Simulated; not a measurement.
A structure of Ni-slab on HfO2(111)-slab (a run towards one local minimum of the spacing) (the planes next to the gap being O below and Ni above; layers strained to one cell; started ferromagnetic) off equilibrium:

```yaml
crystal:
  lattice:
    - [5.97553, 0.00000, 0.00000]
    - [-2.98776, 5.17496, 0.00000]
    - [0.00000, 0.00000, 33.53100]
  atoms:
    - { symbol: O, position: [0.00000, 0.00000, 0.26841] }
    - { symbol: O, position: [0.33333, 0.66667, 0.26841] }
    - { symbol: O, position: [0.66667, 0.33333, 0.26841] }
    - { symbol: Hf, position: [0.33333, 0.33333, 0.29019] }
    - { symbol: Hf, position: [0.66667, 0.00000, 0.29019] }
    - { symbol: Hf, position: [0.00000, 0.66667, 0.29019] }
    - { symbol: O, position: [0.33333, 0.00000, 0.31197] }
    - { symbol: O, position: [0.66667, 0.66667, 0.31197] }
    - { symbol: O, position: [0.00000, 0.33333, 0.31197] }
    - { symbol: O, position: [0.33333, 0.33333, 0.35553] }
    - { symbol: O, position: [0.66667, 0.00000, 0.35553] }
    - { symbol: O, position: [0.00000, 0.66667, 0.35553] }
    - { symbol: Hf, position: [0.33333, 0.00000, 0.37731] }
    - { symbol: Hf, position: [0.66667, 0.66667, 0.37731] }
    - { symbol: Hf, position: [0.00000, 0.33333, 0.37731] }
    - { symbol: O, position: [0.00000, 0.00000, 0.39909] }
    - { symbol: O, position: [0.33333, 0.66667, 0.39909] }
    - { symbol: O, position: [0.66667, 0.33333, 0.39909] }
    - { symbol: O, position: [0.33333, 0.00000, 0.44266] }
    - { symbol: O, position: [0.66667, 0.66667, 0.44266] }
    - { symbol: O, position: [0.00000, 0.33333, 0.44266] }
    - { symbol: Hf, position: [0.00000, 0.00000, 0.46444] }
    - { symbol: Hf, position: [0.33333, 0.66667, 0.46444] }
    - { symbol: Hf, position: [0.66667, 0.33333, 0.46444] }
    - { symbol: O, position: [0.33333, 0.33333, 0.48622] }
    - { symbol: O, position: [0.66667, 0.00000, 0.48622] }
    - { symbol: O, position: [0.00000, 0.66667, 0.48622] }
    - { symbol: Ni, position: [0.23810, 0.04762, 0.55183], spin: 0.7 }
    - { symbol: Ni, position: [0.38095, 0.47619, 0.55183], spin: 0.7 }
    - { symbol: Ni, position: [0.52381, 0.90476, 0.55183], spin: 0.7 }
    - { symbol: Ni, position: [0.66667, 0.33333, 0.55183], spin: 0.7 }
    - { symbol: Ni, position: [0.80952, 0.76190, 0.55183], spin: 0.7 }
    - { symbol: Ni, position: [0.95238, 0.19048, 0.55183], spin: 0.7 }
    - { symbol: Ni, position: [0.09524, 0.61905, 0.55183], spin: 0.7 }
    - { symbol: Ni, position: [0.04762, 0.80952, 0.61175], spin: 0.7 }
    - { symbol: Ni, position: [0.19048, 0.23809, 0.61175], spin: 0.7 }
    - { symbol: Ni, position: [0.33333, 0.66667, 0.61175], spin: 0.7 }
    - { symbol: Ni, position: [0.47619, 0.09524, 0.61175], spin: 0.7 }
    - { symbol: Ni, position: [0.61905, 0.52381, 0.61175], spin: 0.7 }
    - { symbol: Ni, position: [0.76190, 0.95238, 0.61175], spin: 0.7 }
    - { symbol: Ni, position: [0.90476, 0.38095, 0.61175], spin: 0.7 }
    - { symbol: Ni, position: [0.00000, 0.00000, 0.67167], spin: 0.7 }
    - { symbol: Ni, position: [0.14286, 0.42857, 0.67167], spin: 0.7 }
    - { symbol: Ni, position: [0.28571, 0.85714, 0.67167], spin: 0.7 }
    - { symbol: Ni, position: [0.42857, 0.28571, 0.67167], spin: 0.7 }
    - { symbol: Ni, position: [0.57143, 0.71429, 0.67167], spin: 0.7 }
    - { symbol: Ni, position: [0.71429, 0.14286, 0.67167], spin: 0.7 }
    - { symbol: Ni, position: [0.85714, 0.57143, 0.67167], spin: 0.7 }
    - { symbol: Ni, position: [0.23810, 0.04762, 0.73159], spin: 0.7 }
    - { symbol: Ni, position: [0.38095, 0.47619, 0.73159], spin: 0.7 }
    - { symbol: Ni, position: [0.52381, 0.90476, 0.73159], spin: 0.7 }
    - { symbol: Ni, position: [0.66667, 0.33333, 0.73159], spin: 0.7 }
    - { symbol: Ni, position: [0.80952, 0.76190, 0.73159], spin: 0.7 }
    - { symbol: Ni, position: [0.95238, 0.19048, 0.73159], spin: 0.7 }
    - { symbol: Ni, position: [0.09524, 0.61905, 0.73159], spin: 0.7 }
```

Computed with PBE+D3(BJ) (plane waves to 420 eV, PAW). Scalar-relativistic, without spin–orbit coupling. Its k-point mesh 6×6×1, Fermi–Dirac width 0.05 eV. A dipole correction is on.

What forces act on the atoms (eV/Å, in the order given)?


| atom | Fx | Fy | Fz |
|---|---|---|---|
| O1 | 0.000 | 0.000 | -1.821 |
| O2 | 0.000 | 0.000 | -1.821 |
| O3 | 0.000 | 0.000 | -1.821 |
| Hf4 | 0.000 | 0.000 | 0.604 |
| Hf5 | 0.000 | 0.000 | 0.604 |
| Hf6 | 0.000 | 0.000 | 0.604 |
| O7 | 0.000 | 0.000 | 0.774 |
| O8 | 0.000 | 0.000 | 0.774 |
| O9 | 0.000 | 0.000 | 0.774 |
| O10 | -0.004 | 0.001 | -0.823 |
| O11 | 0.001 | -0.004 | -0.823 |
| O12 | 0.003 | 0.003 | -0.823 |
| Hf13 | 0.002 | 0.011 | -0.033 |
| Hf14 | 0.008 | -0.007 | -0.033 |
| Hf15 | -0.010 | -0.003 | -0.033 |
| O16 | 0.000 | 0.000 | 0.690 |
| O17 | 0.000 | 0.000 | 0.706 |
| O18 | 0.000 | 0.000 | 0.636 |
| O19 | -0.019 | 0.032 | -0.622 |
| O20 | 0.037 | 0.000 | -0.622 |
| O21 | -0.018 | -0.032 | -0.622 |
| Hf22 | 0.000 | 0.000 | 0.261 |
| Hf23 | 0.000 | 0.000 | 0.233 |
| Hf24 | 0.000 | 0.000 | 0.299 |
| O25 | -0.071 | 0.174 | 0.894 |
| O26 | -0.115 | -0.149 | 0.894 |
| O27 | 0.186 | -0.025 | 0.894 |
| Ni28 | 0.028 | 0.122 | -0.428 |
| Ni29 | 0.164 | -0.328 | -1.149 |
| Ni30 | 0.202 | 0.306 | -1.149 |
| Ni31 | 0.000 | 0.000 | -0.195 |
| Ni32 | 0.092 | -0.085 | -0.428 |
| Ni33 | -0.120 | -0.037 | -0.428 |
| Ni34 | -0.366 | 0.022 | -1.149 |
| Ni35 | -0.032 | 0.065 | 0.009 |
| Ni36 | -0.040 | -0.060 | 0.009 |
| Ni37 | 0.000 | 0.000 | -0.308 |
| Ni38 | -0.010 | -0.006 | -0.029 |
| Ni39 | -0.001 | 0.012 | -0.029 |
| Ni40 | 0.072 | -0.005 | 0.009 |
| Ni41 | 0.010 | -0.005 | -0.029 |
| Ni42 | 0.000 | 0.000 | 0.070 |
| Ni43 | -0.003 | -0.021 | 0.034 |
| Ni44 | -0.017 | 0.013 | 0.034 |
| Ni45 | -0.038 | -0.009 | -0.001 |
| Ni46 | 0.020 | 0.008 | 0.034 |
| Ni47 | 0.027 | -0.029 | -0.001 |
| Ni48 | 0.011 | 0.038 | -0.001 |
| Ni49 | 0.000 | -0.002 | 0.778 |
| Ni50 | 0.006 | 0.004 | 0.763 |
| Ni51 | -0.007 | 0.003 | 0.763 |
| Ni52 | 0.000 | 0.000 | 0.759 |
| Ni53 | -0.002 | 0.001 | 0.778 |
| Ni54 | 0.002 | 0.001 | 0.778 |
| Ni55 | 0.001 | -0.008 | 0.763 |
